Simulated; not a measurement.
Consider the energy of the reaction between neutral defects in W (bcc, Im-3m). Reaction: cell B + W (bcc) → cell A. Negative: the products are lower in energy.

Cell A: a supercell of 54 sites of W (bcc, Im-3m) with B off the lattice sites (6 W at 1.98–2.22 Å); spin state with PBE: run without spin, k-point mesh 4×4×4.
```
W54B
1.0
    9.55111     0.00000     0.00000
    0.00000     9.55111     0.00000
    0.00000     0.00000     9.55111
W B
54 1
Direct
  0.00217   0.00217   0.00000
  0.16667   0.16667   0.20781
  0.99501   0.99501   0.33702
  0.16667   0.16667   0.50000
  0.99501   0.99501   0.66298
  0.16667   0.16667   0.79219
  0.00217   0.33116   0.00000
  0.16667   0.50028   0.16823
  0.99501   0.33832   0.33702
  0.16667   0.50208   0.50000
  0.99501   0.33832   0.66298
  0.16667   0.50028   0.83177
  0.00049   0.66667   0.00000
  0.16667   0.83305   0.16823
  0.99925   0.66667   0.33267
  0.16667   0.83126   0.50000
  0.99925   0.66667   0.66733
  0.16667   0.83305   0.83177
  0.33116   0.00217   0.00000
  0.50028   0.16667   0.16823
  0.33832   0.99501   0.33702
  0.50208   0.16667   0.50000
  0.33832   0.99501   0.66298
  0.50028   0.16667   0.83177
  0.33116   0.33116   0.00000
  0.50039   0.50039   0.16620
  0.33832   0.33832   0.33702
  0.50210   0.50210   0.50000
  0.33832   0.33832   0.66298
  0.50039   0.50039   0.83380
  0.33285   0.66667   0.00000
  0.50039   0.83294   0.16620
  0.33409   0.66667   0.33267
  0.50210   0.83123   0.50000
  0.33409   0.66667   0.66733
  0.50039   0.83294   0.83380
  0.66667   0.00049   0.00000
  0.83305   0.16667   0.16823
  0.66667   0.99925   0.33267
  0.83126   0.16667   0.50000
  0.66667   0.99925   0.66733
  0.83305   0.16667   0.83177
  0.66667   0.33285   0.00000
  0.83294   0.50039   0.16620
  0.66667   0.33409   0.33267
  0.83123   0.50210   0.50000
  0.66667   0.33409   0.66733
  0.83294   0.50039   0.83380
  0.66667   0.66667   0.00000
  0.83294   0.83294   0.16620
  0.66667   0.66667   0.33194
  0.83123   0.83123   0.50000
  0.66667   0.66667   0.66806
  0.83294   0.83294   0.83380
  0.16667   0.16667   0.00000
```

Cell B: a supercell of 54 sites of W (bcc, Im-3m) with B on a W site (8 W at 2.73 Å); spin state with PBE: run without spin, k-point mesh 4×4×4.
```
CELL_PARAMETERS angstrom
      9.55111     0.00000     0.00000
      0.00000     9.55111     0.00000
      0.00000     0.00000     9.55111
ATOMIC_POSITIONS crystal
  B  0.00000 0.00000 0.00000
  W  0.16491 0.16491 0.16491
  W  0.00000 0.00000 0.33163
  W  0.16677 0.16677 0.50000
  W  0.00000 0.00000 0.66837
  W  0.16491 0.16491 0.83509
  W  0.00000 0.33163 0.00000
  W  0.16677 0.50000 0.16677
  W  0.00000 0.33262 0.33262
  W  0.16639 0.50000 0.50000
  W  0.00000 0.33262 0.66738
  W  0.16677 0.50000 0.83323
  W  0.00000 0.66837 0.00000
  W  0.16491 0.83509 0.16491
  W  0.00000 0.66738 0.33262
  W  0.16677 0.83323 0.50000
  W  0.00000 0.66738 0.66738
  W  0.16491 0.83509 0.83509
  W  0.33163 0.00000 0.00000
  W  0.50000 0.16677 0.16677
  W  0.33262 0.00000 0.33262
  W  0.50000 0.16639 0.50000
  W  0.33262 0.00000 0.66738
  W  0.50000 0.16677 0.83323
  W  0.33262 0.33262 0.00000
  W  0.50000 0.50000 0.16639
  W  0.33292 0.33292 0.33292
  W  0.50000 0.50000 0.50000
  W  0.33292 0.33292 0.66708
  W  0.50000 0.50000 0.83361
  W  0.33262 0.66738 0.00000
  W  0.50000 0.83323 0.16677
  W  0.33292 0.66708 0.33292
  W  0.50000 0.83361 0.50000
  W  0.33292 0.66708 0.66708
  W  0.50000 0.83323 0.83323
  W  0.66837 0.00000 0.00000
  W  0.83509 0.16491 0.16491
  W  0.66738 0.00000 0.33262
  W  0.83323 0.16677 0.50000
  W  0.66738 0.00000 0.66738
  W  0.83509 0.16491 0.83509
  W  0.66738 0.33262 0.00000
  W  0.83323 0.50000 0.16677
  W  0.66708 0.33292 0.33292
  W  0.83361 0.50000 0.50000
  W  0.66708 0.33292 0.66708
  W  0.83323 0.50000 0.83323
  W  0.66738 0.66738 0.00000
  W  0.83509 0.83509 0.16491
  W  0.66708 0.66708 0.33292
  W  0.83323 0.83323 0.50000
  W  0.66708 0.66708 0.66708
  W  0.83509 0.83509 0.83509
```

Reference: W (bcc, Im-3m), 54 atoms in the cell, the relaxed perfect crystal repeated, atoms not moved again; spin state with PBE: run without spin, k-point mesh 4×4×4 on the run's own vectors.

Plane-wave PAW calculations with the program, its default PAW set, cutoff 420 eV, 500 eV for r2SCAN. The structures are at rest with PBE, within the held lattices; other levels are single points on them. Neutral cells; Fermi-Dirac smearing of at most 0.10 eV in the solids, energies taken to zero width. The lattices are those relaxed with PBE, so at other levels the solids can be strained, which adds to the spread. Larger cells are relaxed from a start prepared with the learned potential CHGNet, on a coarser mesh till forces fall under 0.03 eV/Å, which some starts already meet. A dispersion term (D3(BJ), or D4 for r2SCAN) was computed beside these levels and is taken off wherever the name lacks it. Nuclei at rest; no vibrational terms. The structures are the rest points that the relaxations reached, not proven lowest. Spin-orbit coupling is left out. Values are for these cell sizes. Cell A has symmetry P4/mmm within 0.02 Å and got no random move, so less symmetric positions, which may lie lower, weren't tried. Cell B has symmetry Pm-3m within 0.02 Å and got no random move, so less symmetric positions, which may lie lower, weren't tried.

Question: What is the computed value (r2SCAN)?

Answer: -1.24 eV, for cell B + W (bcc) → cell A.

Question: How does the value move with the functional?

Answer: 
```json
[
 {"Level": "PBE", "value (eV)": "-0.77", "less r2SCAN": "0.47"}
]
```

The levels shown span 0.47 eV, from r2SCAN (-1.24) to PBE (-0.77).
